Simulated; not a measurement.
## What non-magnetic does to Fe3Ge

Start from Fe3Ge (space group P6_3/mmc, No. 194; a = 5.056 Å, c = 4.141 Å; ferromagnetic).

Now apply this change: spin polarisation is switched off and the cell is relaxed again.

The values are results of PBEsol (PAW; 420 eV plane waves; scalar-relativistic without spin-orbit coupling), earlier PAW set, not measurements. Γ-centred 11×11×12 mesh, Fermi–Dirac width 0.05 eV, for the changed cell.

```csv
quantity,base,changed,shift
volume per atom,11.46 Å³,10.76 Å³,-0.70 Å³
c/a ratio,0.819,0.794,-0.025
"space group (of the atoms, moments ignored)",P6_3/mmc (No. 194),P6_3/mmc (No. 194),–
shortest interatomic distance,2.466 Å,2.450 Å,-0.016 Å
energy relative to the base (σ→0) (to 0.01 eV only: unlike meshes or grids),0.00 eV/atom,+0.16 eV/atom,+0.16 eV/atom
band gap,zero,zero,–
```

The magnetic state is the one reached from the starting moments; the real material's order can differ, and small cells can't hold many antiferromagnetic ones. Whether these cells are dynamically stable was not tested. Spin-polarised in the final run: base; the other runs are not. A zero or small gap of Fe3Ge can be the functional's error rather than a property of the material.
